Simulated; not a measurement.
Structures of equal composition on the (111)B surface of zinc-blende InP (P plane on top): 2x2 Al adatom at H3; 2x2 Al adatom at T4. The slabs share one bottom face, and each structure is named by its start. These are constructed structures in small cells; real faces may alloy, dewet or reconstruct in larger ones, and not all known structures of the face are among them. Slabs of about 15 Å, Fermi-Dirac smearing of 0.025 eV. Bottom of the slabs: H caps on 3 of the 4 sites of each 2x2 cell, so the gaps are those of the whole slab, bottom face included. Relaxed from the named starts with such symmetry as they have, on meshes of like density; energies extrapolated to zero smearing; no spin polarisation, no spin-orbit coupling, no U.

The numbers are results of PBE (plane waves to 420 eV, PAW), not measurements.

Order them by energy per 1x1 cell (lowest first) at the level PBE.

2x2 Al adatom at H3 (0.000 eV, a narrow gap of 0.06 eV by band count), 2x2 Al adatom at T4 (0.074 eV (3 Al–P bonds formed), gap 0.54 eV on the mesh)
